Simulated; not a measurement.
## InSb (model structure, from the CdTe type, P3₁21, No. 152): band gap by level of theory

No measured value is used here.

```csv
level (code),value (eV)
LDA,0.00
PBE+SOC,0.00
PBEsol+SOC,0.00
r²SCAN+SOC,0.00
HSE06,0.25
```

Computed values are for a static lattice. Spin–orbit coupling is included only where a level's name says +SOC; with heavier elements it mostly lowers gaps and can invert bands. A gap of zero means that the bands touch or overlap; how far they overlap is not shown.  HSE06: this gap was read on a coarse 6×6×4 k mesh, against 18×18×6 for the other levels. PBE has no gap here, and a hybrid on a coarse mesh can open a false one, so the 0.25 eV isn't settled: the gap may be smaller or absent on a dense mesh. Values are at the PBEsol cell. Cutoffs and k meshes differ between the levels. The program's density-functional and Hartree–Fock values are scalar-relativistic unless marked +SOC, with PAW data made under PBE.

A model structure was made by putting elements into a prototype or built by hand; it is no filed structure, need not be a known phase, and can be a saddle point held by its symmetry.

The program is a code for electronic structure.
